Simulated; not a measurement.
Worked example: zone-centre phonon calculation of a sheet of SnS₂ (3 atoms in the cell).

Method: PBE, harder PAW files (source: dft) (plane waves).

```
SnS2
1.0
    3.61142     0.00000     0.00000
   -1.80571     3.12758     0.00000
    0.00000     0.00000    16.93630
Sn S
1 2
Cartesian
 -0.00972  -0.00793   8.41953
 -0.00282   2.13936   9.91397
  1.81825   0.99616   7.07097
```

Reference input (self-consistent single point, DFT, PBE, plane waves, harder PAW files (source: dft)): basis.ecutwfc = 640 eV; kpoints.mp_grid.grid = 6 6 1; hamiltonian.xc = pbe; hamiltonian.pseudopotentials = {kind: paw, source: dft}; scf.occupations.method = cold; scf.occupations.width = 0.2 eV. This run's input differs from it in these lines:

```diff
@@ -22,8 +22,7 @@
   occupations:
-    method: cold
-    width: 0.2
-output:
-  forces: true
-  eigenvalues: true
-  stress: true
+    method: fixed
+phonons:
+  method: dfpt
+  dielectric: true
+  rigid_motions: translations
```

Output (repeated stretches shortened):

```
SCF iter   1: F=—  HF=-11530.834906 eV  |F-HF|=—  |Δ(HF+E_count)|=         —  Δρ=2.60e-2  dr2=1.99e0  ethr=3.10e-3  ⟨swp⟩=6.3  Hψ=2046  notcnv=0  defer=37
all-band conjugate gradients solve this SCF's bands
preconditioner: auto → Resta (q_TF=auto, 2.046 Å⁻¹)
SCF iter   2: F=—  HF=-11530.283121 eV  |F-HF|=—  |Δ(HF+E_count)|=   5.52e-1  Δρ=1.08e-2  dr2=2.62e-1  ethr=3.10e-3  ⟨swp⟩=3.0  Hψ=849  notcnv=0  defer=32
   [... lines left out ...]
SCF iter   9: F=—  HF=-11530.246124 eV  |F-HF|=—  |Δ(HF+E_count)|=   2.14e-7  Δρ=1.87e-6  dr2=5.71e-9  ethr=7.08e-10  ⟨swp⟩=2.5  Hψ=747  notcnv=0  defer=39
SCF iter  10: F=—  HF=-11530.246124 eV  |F-HF|=—  |Δ(HF+E_count)|=   5.68e-9  Δρ=6.02e-7  dr2=5.29e-10  ethr=1.68e-11  ⟨swp⟩=2.8  Hψ=799  notcnv=0  defer=39
SCF iter  11: F=—  HF=-11530.246124 eV  |F-HF|=—  |Δ(HF+E_count)|=  2.24e-10  Δρ=1.83e-7  dr2=1.23e-10  ethr=1.00e-12  ⟨swp⟩=15.7  Hψ=3653  notcnv=0
SCF iter  12: F=-11530.246124 eV  HF=-11530.246124 eV  |F-HF|=1.82e-12  |Δ(HF+E_count)|=  4.18e-11  Δρ=3.44e-8  dr2=1.51e-12  ethr=1.00e-12  ⟨swp⟩=8.4  Hψ=2314  notcnv=0
SCF 1 converged in 12 iterations: F = -11530.246124 eV  dr2 = 1.51e-12
DFPT response loops at Γ: preconditioner auto → none (the input reference at scf.mixing.eps_inf says where Resta's filter doesn't serve); β = 0.50 …
── the response to a field inside a basis, on 10×10×2 k-points: an SCF that follows is theirs, and a resumed run solves both again ──
Crystal: 3 atoms, lattice volume = 191.296 Å³
Bands: 18, of which v1, the nominal top of the filled ones, is band 17 counted from 1 (16 counted from 0)
k-points: 100 of 200 (time reversal used)
Initial density: handed on by an earlier stage of this run
Initial wavefunctions: pseudopotential atomic-orbital guess (no wavefunctions were taken with the density)
Eigensolver: Dense (100 Hₖ)
   [... lines left out ...]
Free energy (F): -11530.246124 eV
Fermi energy:    -1.702670 eV
   [... lines left out ...]
        327.03      1             0.0988
        373.90      1             0.5750
  optical modes at Γ + LO–TO along q̂ = [0.0000, 0.0000, 1.0000]:
      ω (cm⁻¹)  modes    IR ((D/Å)²/amu)
        188.85      1             6.3470
        212.33      1             3.0002
        242.46      1             6.8418
        269.37      1             9.6081
        327.05      1             0.0855
        374.36      1             0.2674
```

The run's two SCF cycles took 17 iterations together, 12 of them in the first.

Summary of the result:
| Item | Result |
|---|---|
| Free energy E − TS (on the zero of these files) | -11530.2461 eV |
| Top of the valence band (on the code's own zero) | -1.70 eV |
| Gap on the k-point mesh | 1.59 eV |
| Zone-centre frequencies (cm⁻¹; negative means imaginary) | 0, 0, 0, 189, 212, 242, 269, 327, 373 |
| ε∞ (xx, yy, zz) of the cell with its vacuum, from the field response on 10×10×2 k-points | 3.36, 3.36, 1.38 |
| Born charges on the same 10×10×2 k-points (mean of the diagonal, e) | Sn 3.40, S -1.72, S -1.67 |

The starting cell was generated: these elements placed on a structure prototype, without a prior relaxation; it need not be a known phase or ordering of this composition. Its atoms were displaced at random, so large forces (up to 1.9 eV/Å) remain and the frequencies are not those of the relaxed sheet. The frequencies listed for the zone centre hold no LO-TO term.

Cost on one core of a shared machine: roughly 7 min.

Keys are those of the program.
